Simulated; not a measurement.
# Effect of uniaxial strain ε_zz = −1.00 % on MgS

Consider MgS in the rock salt structure (space group Fm-3m, No. 225; a = 5.1292 Å). Axes: x, y, z lie along the cube axes.

Now apply this change: uniaxial strain ε_zz = −1.00 %, all other strain components held at zero, atoms relaxed at fixed cell.

All numbers come from LDA, PAW, 420 eV (scalar-relativistic without spin-orbit coupling). Γ-centred 11×11×11 mesh, Fermi–Dirac width 0.05 eV.

| quantity | base | changed | shift |
|---|---|---|---|
| volume per atom | 16.87 Å³ | 16.70 Å³ | -0.17 Å³ |
| space group | Fm-3m (No. 225) | I4/mmm (No. 139) | – |
| energy relative to the base (free energy F) | 0 meV/atom | +0.9 meV/atom | +0.9 meV/atom |
| pressure (mean of the normal stresses, compression positive) | 0.00 GPa | 0.87 GPa | +0.87 GPa |
| band gap | 2.65 eV | 2.62 eV | -0.03 eV |
| gap character | indirect, Γ → X | indirect, Γ → M | – |
| electron mass | 0.53 mₑ along k, 0.28 mₑ across (at X) | 0.52 mₑ along k, 0.29 mₑ across (at M, the cubic cell's X point along z) | – |
| valence-band top at Γ (three highest levels, from the VBM) | 0.00, 0.00, 0.00 eV | 0.00, 0.00, -0.05 eV | – |
| stress (xx, yy, zz, yz, xz, xy; compression positive) | – | (0.43, 0.43, 1.73, 0.00, 0.00, 0.00) GPa | – |

Effective masses come from finite differences of ±0.01 Å⁻¹. Along k means along the line from Γ to the band edge. No phonon test of stability was made. k-point labels follow each cell's own Brillouin zone.
